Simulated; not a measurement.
Defect: Ti vacancy in rock-salt TiN, neutral cell. Computed with PBE, PAW (plane waves to 420 eV).

64-site cell at the relaxed PBE lattice, a 2×2×2 k-point mesh shifted by half a step, smearing 0.10 eV, spin-restricted, no finite-size correction. No zero-point or tunnelling terms. Forms of the defect that were not tried may lie lower.

Barriers: single points on a 4×4×4 k-point mesh shifted by half a step at the bands' geometries (they differ from the bands' own by up to 0.25 eV, and are uncertain by about as much).

Relaxed starting cell (atoms counted from 1):

```
CELL_PARAMETERS angstrom
      8.49380     0.00000     0.00000
      0.00000     8.49380     0.00000
      0.00000     0.00000     8.49380
ATOMIC_POSITIONS crystal
  Ti 0.99933 0.00007 0.50062
  Ti 0.99942 0.50014 0.00110
  Ti 0.99968 0.50018 0.50060
  Ti 0.49978 0.00039 0.00098
  Ti 0.49969 0.00022 0.50066
  Ti 0.49964 0.50005 0.00072
  Ti 0.49949 0.50010 0.50090
  N  0.25362 0.00015 0.00077
  N  0.24893 0.00016 0.50077
  N  0.24893 0.50016 0.00083
  N  0.24854 0.50017 0.50082
  N  0.74584 0.00012 0.00077
  N  0.75027 0.00016 0.50078
  N  0.75031 0.50015 0.00082
  N  0.75065 0.50017 0.50080
  Ti 0.99965 0.24395 0.24429
  Ti 0.99964 0.24394 0.75748
  Ti 0.99959 0.75629 0.24398
  Ti 0.99961 0.75633 0.75773
  Ti 0.49958 0.24978 0.25029
  Ti 0.49960 0.24981 0.75133
  Ti 0.49964 0.75057 0.25029
  Ti 0.49963 0.75055 0.75132
  N  0.24939 0.24995 0.25060
  N  0.24936 0.24996 0.75100
  N  0.24940 0.75039 0.25060
  N  0.24936 0.75039 0.75101
  N  0.74978 0.24998 0.25058
  N  0.74982 0.24997 0.75105
  N  0.74979 0.75037 0.25058
  N  0.74982 0.75036 0.75101
  Ti 0.24291 0.00019 0.24472
  Ti 0.24311 0.00012 0.75689
  Ti 0.24911 0.50014 0.25032
  Ti 0.24916 0.50022 0.75130
  Ti 0.75614 0.00007 0.24481
  Ti 0.75594 0.00015 0.75681
  Ti 0.75006 0.50028 0.25055
  Ti 0.74999 0.50014 0.75107
  N  0.99968 0.00021 0.25465
  N  0.99969 0.00019 0.74676
  N  0.99958 0.50016 0.25015
  N  0.99958 0.50013 0.75147
  N  0.49955 0.00019 0.25009
  N  0.49956 0.00018 0.75148
  N  0.49958 0.50018 0.24975
  N  0.49958 0.50018 0.75187
  Ti 0.24323 0.24359 0.00074
  Ti 0.24917 0.24966 0.50084
  Ti 0.24355 0.75689 0.00070
  Ti 0.24902 0.75070 0.50090
  Ti 0.75597 0.24333 0.00069
  Ti 0.74999 0.24981 0.50092
  Ti 0.75555 0.75709 0.00074
  Ti 0.75012 0.75053 0.50083
  N  0.99964 0.25403 0.00071
  N  0.99957 0.24946 0.50084
  N  0.99966 0.74628 0.00075
  N  0.99958 0.75087 0.50084
  N  0.49962 0.24954 0.00081
  N  0.49957 0.24912 0.50078
  N  0.49965 0.75082 0.00083
  N  0.49955 0.75123 0.50080
```

End state 1 differs by these moves (Å; atoms that move under 0.08 Å are left out):

```json
[
 {"atom": "16", "element": "Ti", "Δx": "0.00", "Δy": "-2.01", "Δz": "-2.01"},
 {"atom": "48", "element": "Ti", "Δx": "0.00", "Δy": "0.06", "Δz": "0.06"},
 {"atom": "52", "element": "Ti", "Δx": "0.00", "Δy": "0.06", "Δz": "0.06"}
]
```

Problem. What is the computed forward and backward barriers to end state 1 (PBE, PAW)?

Solution. forward 3.74 eV, backward 3.74 eV; at the saddle point atom 16 has neighbours 2 N at 1.85, 2 N at 2.09 Å. The saddle point's order was not checked, and it lies on a symmetry element of the cell, where a band can be held.
